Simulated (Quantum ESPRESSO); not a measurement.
Output of a Quantum ESPRESSO run (abridged):

```
     Message from routine setup:
     using ibrav=0 with symmetry is DISCOURAGED, use correct ibrav instead
     G-vector sticks info
     --------------------
     sticks:   dense  smooth     PW     G-vecs:    dense   smooth      PW
     Sum         907     721    233                16515    11753    2171

     bravais-lattice index     =            0
     lattice parameter (alat)  =       8.5494  a.u.
     unit-cell volume          =     344.2314 (a.u.)^3
     number of atoms/cell      =            3
     number of atomic types    =            2
     number of electrons       =        18.00
     number of Kohn-Sham states=           13
     kinetic-energy cutoff     =      40.0000  Ry
     charge density cutoff     =     200.0000  Ry
     scf convergence threshold =      1.0E-10
     mixing beta               =       0.7000
     number of iterations used =            8  plain     mixing
     Exchange-correlation= SLA  PW   PSX  PSC
                           (   1   4  10   8   0   0   0)

     crystal axes: (cart. coord. in units of alat)
               a(1) = (   0.427635   0.246895   0.869581 )
               a(2) = (  -0.427635   0.246895   0.869581 )
               a(3) = (   0.000000  -0.493790   0.869581 )

     reciprocal axes: (cart. coord. in units 2 pi/alat)
               b(1) = (  1.169222  0.675051  0.383326 )
               b(2) = ( -1.169222  0.675051  0.383326 )
               b(3) = (  0.000000 -1.350101  0.383326 )

     ./ca_pbesol_v1.uspp.F.UPF
     Pseudo is Ultrasoft + core correction, Zval = 10.0
     Using radial grid of  845 points,  6 beta functions with:
     Q(r) pseudized with  8 coefficients,  rinner =    1.500   1.500   1.500
                                                       1.500   1.500

     ./c_pbesol_v1.2.uspp.F.UPF
     Pseudo is Ultrasoft + core correction, Zval =  4.0
     Using radial grid of  721 points,  4 beta functions with:
     Q(r) pseudized with  8 coefficients,  rinner =    1.100   1.100   1.100

     atomic species   valence    mass     pseudopotential
     Ca               10.00    40.07800     Ca( 1.00)
     C                 4.00    12.01100     C ( 1.00)

      6 Sym. Ops. (no inversion) found

   Cartesian axes

     site n.     atom                  positions (alat units)
         1        Ca     tau(   1) = (   0.0000000   0.0000000   0.0110506  )
         2        C      tau(   2) = (   0.0000000   0.0000000   1.4424081  )
         3        C      tau(   3) = (   0.0000000   0.0000000   1.1663353  )

   Crystallographic axes

     site n.     atom                  positions (cryst. coord.)
         1        Ca     tau(   1) = (  0.0042360  0.0042360  0.0042360  )
         2        C      tau(   2) = (  0.5529130  0.5529130  0.5529130  )
         3        C      tau(   3) = (  0.4470870  0.4470870  0.4470870  )

     number of k points=    44  Fermi-Dirac smearing, width (Ry)=  0.0037
                       cart. coord. in units 2pi/alat
        k(    1) = (   0.0000000   0.0000000   0.0000000), wk =   0.0058309
        k(    2) = (   0.0000000  -0.1928716   0.0547609), wk =   0.0349854
        k(    3) = (   0.0000000  -0.3857432   0.1095218), wk =   0.0349854
   [... 41 lines left out ...]

     Dense  grid:    16515 G-vectors     FFT dimensions: (  40,  40,  40)

     Smooth grid:    11753 G-vectors     FFT dimensions: (  36,  36,  36)

     Initial potential from superposition of free atoms

     starting charge      17.9947, renormalised to      18.0000

     Self-consistent Calculation

     iteration #  1     ecut=    40.00 Ry     beta= 0.70
     Davidson diagonalization with overlap

---- Real-time Memory Report at c_bands before calling an iterative solver
            98 MiB given to the printing process from OS
            33 MiB allocation reported by mallinfo(arena+hblkhd)
------------------
     ethr =  1.00E-02,  avg # of iterations =  2.1

     total energy              =     -97.59065705 Ry
     estimated scf accuracy    <       0.52519671 Ry

     iteration #  2     ecut=    40.00 Ry     beta= 0.70
     Davidson diagonalization with overlap

---- Real-time Memory Report at c_bands before calling an iterative solver
           120 MiB given to the printing process from OS
            49 MiB allocation reported by mallinfo(arena+hblkhd)
------------------
     ethr =  2.92E-03,  avg # of iterations =  2.7

     total energy              =     -97.72187043 Ry
     estimated scf accuracy    <       0.19218850 Ry

     iteration #  3     ecut=    40.00 Ry     beta= 0.70
     Davidson diagonalization with overlap

---- Real-time Memory Report at c_bands before calling an iterative solver
           123 MiB given to the printing process from OS
            49 MiB allocation reported by mallinfo(arena+hblkhd)
------------------
     ethr =  1.07E-03,  avg # of iterations =  2.2

     total energy              =     -97.76339362 Ry
     estimated scf accuracy    <       0.00237978 Ry

   [... 5 blocks of this kind left out ...]

     iteration #  9     ecut=    40.00 Ry     beta= 0.70
     Davidson diagonalization with overlap

---- Real-time Memory Report at c_bands before calling an iterative solver
           126 MiB given to the printing process from OS
            51 MiB allocation reported by mallinfo(arena+hblkhd)
------------------
     c_bands:  1 eigenvalues not converged
     ethr =  7.92E-11,  avg # of iterations =  3.7

     total energy              =     -97.76437835 Ry
     estimated scf accuracy    <          6.3E-10 Ry

     iteration # 10     ecut=    40.00 Ry     beta= 0.70
     Davidson diagonalization with overlap

---- Real-time Memory Report at c_bands before calling an iterative solver
           126 MiB given to the printing process from OS
            52 MiB allocation reported by mallinfo(arena+hblkhd)
------------------
     ethr =  3.47E-12,  avg # of iterations =  2.9

     End of self-consistent calculation

          k = 0.0000 0.0000 0.0000 (  1485 PWs)   bands (ev):

   -34.5887 -15.7359 -15.5982 -15.5982  -8.2728   1.4790   1.5368   3.4638
     3.4638   7.4066   7.4066   8.5621   9.8665

     occupation numbers
     1.0000   1.0000   1.0000   1.0000   1.0000   1.0000   1.0000   1.0000
     1.0000   0.0000   0.0000   0.0000   0.0000

          k = 0.0000-0.1929 0.0548 (  1492 PWs)   bands (ev):

   -34.5862 -15.7337 -15.6323 -15.6043  -8.1999   1.1090   1.8005   3.2303
     3.3039   7.6052   7.6811   8.9583   9.8488

     occupation numbers
     1.0000   1.0000   1.0000   1.0000   1.0000   1.0000   1.0000   1.0000
     1.0000   0.0000   0.0000   0.0000   0.0000

   [... 42 blocks of this kind left out ...]

     the Fermi energy is     5.8846 ev

!    total energy              =     -97.76437835 Ry
     estimated scf accuracy    <          8.5E-11 Ry
     smearing contrib. (-TS)   =      -0.00000000 Ry
     internal energy E=F+TS    =     -97.76437835 Ry

     The total energy is F=E-TS. E is the sum of the following terms:
     one-electron contribution =     -34.31345238 Ry
     hartree contribution      =      22.40829315 Ry
     xc contribution           =     -18.74547577 Ry
     ewald contribution        =     -67.11374335 Ry

     convergence has been achieved in  10 iterations

     Forces acting on atoms (cartesian axes, Ry/au):

     atom    1 type  1   force =     0.00000000    0.00000000   -0.00496232
     atom    2 type  2   force =     0.00000000   -0.00000000    0.03167650
     atom    3 type  2   force =     0.00000000    0.00000000   -0.02671418

     Total force =     0.041733     Total SCF correction =     0.000014

          total   stress  (Ry/bohr**3)                   (kbar)     P=      -10.90
  -0.00014142   0.00000000  -0.00000000          -20.80        0.00       -0.00
  -0.00000000  -0.00014142   0.00000000           -0.00      -20.80        0.00
   0.00000000   0.00000000   0.00006053            0.00        0.00        8.90

   JOB DONE.
```

**Question.** What input produced this log?

**Answer.** Other spellings and defaults could give the same log, and not every line can be read from it. The input that was run (DFT, PBEsol, plane waves, GBRV 1.5 ultrasoft (PBESOL) pseudopotentials):

```fortran
&control
    calculation = 'scf'
    prefix = 'cac2'
    outdir = './out'
    pseudo_dir = './'
    verbosity = 'high'
    tprnfor = .true.
    tstress = .true.
/
&system
    ibrav = 0
    nat = 3
    ntyp = 2
    ecutwfc = 40
    ecutrho = 200
    occupations = 'smearing'
    smearing = 'fd'
    degauss = 0.0036749
/
&electrons
    conv_thr = 1.0d-10
/
ATOMIC_SPECIES
Ca    40.0780  ca_pbesol_v1.uspp.F.UPF
C     12.0110  c_pbesol_v1.2.uspp.F.UPF
ATOMIC_POSITIONS alat
Ca    0.000000000    0.000000000    0.011050637
C     0.000000000    0.000000000    1.442408147
C     0.000000000    0.000000000    1.166335267
K_POINTS automatic
7 7 7  0 0 0
CELL_PARAMETERS angstrom
   1.934678118     1.116986932     3.934104000
  -1.934678118     1.116986932     3.934104000
   0.000000000    -2.233973864     3.934104000
```

The starting cell comes from a database of computed structures (which also holds hypothetical and non-ambient phases and stackings), without a prior relaxation at this level. Its lattice was rescaled by up to half a per cent. One atom was moved a little off its site on purpose. Another mesh or the band path of this cell gives a smaller gap, so this value is not converged in the mesh.
